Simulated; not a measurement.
# What tensor shear ε_xz = +0.67 % does to CdS

The parent structure is CdS in the wurtzite structure (space group P6_3mc, No. 186; a = 4.196 Å, c = 6.830 Å). Axes: x lies along a and z along c of the hexagonal cell.

The change: tensor shear ε_xz = +0.67 % (engineering shear γ = 0.0134); the atoms relax in the strained cell.

The values are results of DFT with PBE, PAW potentials and a 420 eV plane-wave cutoff, no SOC, not measurements. Γ-centred 9×9×5 mesh, Fermi–Dirac width 0.05 eV.

* **Volume per atom**: 26.04 Å³ (base 26.04 Å³)
* **Shortest interatomic distance**: 2.564 Å (base 2.565 Å)
* **Energy relative to the base (free energy F)**: +0.2 meV/atom
* **Band gap**: 1.10 eV (base 1.11 eV)
* **Gap character**: direct at Γ (base direct at Γ)
* **Electron mass**: 0.12 mₑ along z, 0.13 mₑ across (at Γ) (base 0.12 mₑ along c, 0.13 mₑ across (at Γ))
* **Valence-band top at Γ (three highest levels, from the VBM)**: 0.00, -0.01, -0.06 eV (base 0.00, 0.00, -0.04 eV)
* **Stress (xx, yy, zz, yz, xz, xy; compression positive)**: (0.00, 0.00, -0.01, 0.00, -0.20, 0.00) GPa

Final structure:

```yaml
crystal:
  lattice:
    - [4.19625, 0.00000, 0.02811]
    - [-2.09812, 3.63406, -0.01406]
    - [0.04576, 0.00000, 6.82952]
  atoms:
    - { symbol: Cd, position: [0.66784, 0.33337, 0.49977] }
    - { symbol: Cd, position: [0.33447, 0.66663, 0.99977] }
    - { symbol: S, position: [0.66549, 0.33329, 0.12323] }
    - { symbol: S, position: [0.33220, 0.66671, 0.62323] }
```

Masses are band curvatures over ±0.01 Å⁻¹ around the edge. Stability against distortions was not tested. Labels are those of the standard path for the cell's own space group.
